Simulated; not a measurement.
Antifluorite Li2Te was calculated with r²SCAN+rVV10 (plane waves, PAW).

Excerpt of the program's output:

```
Crystal: 3 atoms, lattice volume = 68.065 Å³
Basis set: ecut = 560 eV, 2085 PW (Γ), exchange–correlation on 108×108×108 points (27 copies of the dense FFT grid, shifted against one another)
Bands: 15, of which v1, the nominal top of the filled ones, is band 11 counted from 1 (10 counted from 0)
Symmetry: 48 space group operations
Space group: Fm-3m (ITA 225), of the structure as read, at distance tolerance 4.1e-5 Å
k-points: 47 of 1000
Functional: x = r2scan, c = r2scan + rvv10(b = 11.95, C = 0.0093); τ floored in thin density (d = 2e-4 eV/Å³)
SCF iter   1: F=—  HF=-7406.382916 eV  |F-HF|=—  |Δ(HF+E_count)|=         —  Δρ=2.12e-3  dr2=1.56e-3  dr2_τ=1.99e-3
SCF iter   2: F=—  HF=-7406.433844 eV  |F-HF|=—  |Δ(HF+E_count)|=   5.09e-2  Δρ=1.21e-3  dr2=7.88e-4  dr2_τ=2.97e-5
  ...
SCF iter   6: F=—  HF=-7406.434563 eV  |F-HF|=—  |Δ(HF+E_count)|=   2.01e-7  Δρ=3.80e-6  dr2=6.00e-9  dr2_τ=2.51e-10
SCF iter   7: F=-7406.434563 eV  HF=-7406.434563 eV  |F-HF|=1.46e-11  |Δ(HF+E_count)|=   1.86e-8  Δρ=3.24e-7  dr2=1.25e-10  dr2_τ=3.17e-12
SCF 1 converged in 7 iterations: F = -7406.434563 eV  dr2 = 1.25e-10
SCF converged after 7 iterations
Free energy (F): -7406.434563 eV
Internal energy: -7406.434563 eV  (E = F + TS)
E sigma→0 (E₀):  -7406.434563 eV
Fermi energy:    5.070258 eV
--- Forces (eV/Å), atoms counted from 1 ---
  atom   1  Li    -0.00000000     0.00000000    -0.00000000
  atom   2  Li    -0.00000000     0.00000000    -0.00000000
  atom   3  Te    -0.00000000     0.00000000    -0.00000000
--- Stress (GPa, compression-positive) ---
       -0.000137      -0.000000       0.000000
        0.000000      -0.000137      -0.000000
        0.000000      -0.000000      -0.000137
  P = ⅓ Tr σ = -0.0001 GPa (-0.001 kbar)
```

Write an input file that could have produced this run (the log leaves some choices open).

One answer among several that fit: 
Input:
```yaml
crystal:
  lattice:
    - [0.0, 3.2406360414, 3.2406360414]
    - [3.2406360414, 0.0, 3.2406360414]
    - [3.2406360414, 3.2406360414, 0.0]
  atoms:
    - { symbol: Li, position: [0.25, 0.25, 0.25] }
    - { symbol: Li, position: [0.75, 0.75, 0.75] }
    - { symbol: Te, position: [0.0, 0.0, 0.0] }
basis:
  ecutwfc: 560
  ecutrho_ratio: 4
  xc_grid: 3
kpoints:
  mp_grid: { grid: [10, 10, 10] }
  band_path:
    path:
      - [0.0, 0.0, 0.0]
      - [0.055556, 0.0, 0.055556]
      - [0.111111, 0.0, 0.111111]
      - [0.166667, 0.0, 0.166667]
      - [0.222222, 0.0, 0.222222]
      - [0.277778, 0.0, 0.277778]
      - [0.333333, 0.0, 0.333333]
      - [0.388889, 0.0, 0.388889]
      - [0.444444, 0.0, 0.444444]
      - [0.5, 0.0, 0.5]
      - [0.5625, 0.125, 0.5625]
      - [0.625, 0.25, 0.625]
      - [0.375, 0.375, 0.75]
      - [0.3375, 0.3375, 0.675]
      - [0.3, 0.3, 0.6]
      - [0.2625, 0.2625, 0.525]
      - [0.225, 0.225, 0.45]
      - [0.1875, 0.1875, 0.375]
      - [0.15, 0.15, 0.3]
      - [0.1125, 0.1125, 0.225]
      - [0.075, 0.075, 0.15]
      - [0.0375, 0.0375, 0.075]
      - [0.0625, 0.0625, 0.0625]
      - [0.125, 0.125, 0.125]
      - [0.1875, 0.1875, 0.1875]
      - [0.25, 0.25, 0.25]
      - [0.3125, 0.3125, 0.3125]
      - [0.375, 0.375, 0.375]
      - [0.4375, 0.4375, 0.4375]
      - [0.5, 0.5, 0.5]
      - [0.5, 0.458333, 0.541667]
      - [0.5, 0.416667, 0.583333]
      - [0.5, 0.375, 0.625]
      - [0.5, 0.333333, 0.666667]
      - [0.5, 0.291667, 0.708333]
      - [0.5, 0.25, 0.75]
      - [0.5, 0.1875, 0.6875]
      - [0.5, 0.125, 0.625]
      - [0.5, 0.0625, 0.5625]
    npoints: 1
hamiltonian:
  xc: r2scan
  dispersion: rvv10
  pseudopotentials: { kind: paw }
scf:
  occupations: { method: fermi_dirac, width: 0.01 }
  convergence: { dr2_threshold: 0.0000000003 }
output:
  forces: true
  stress: true
  eigenvalues: true
  write_bands: true
```

The PAW data were made under PBE.

Computing time: around 10 core-seconds (rough).
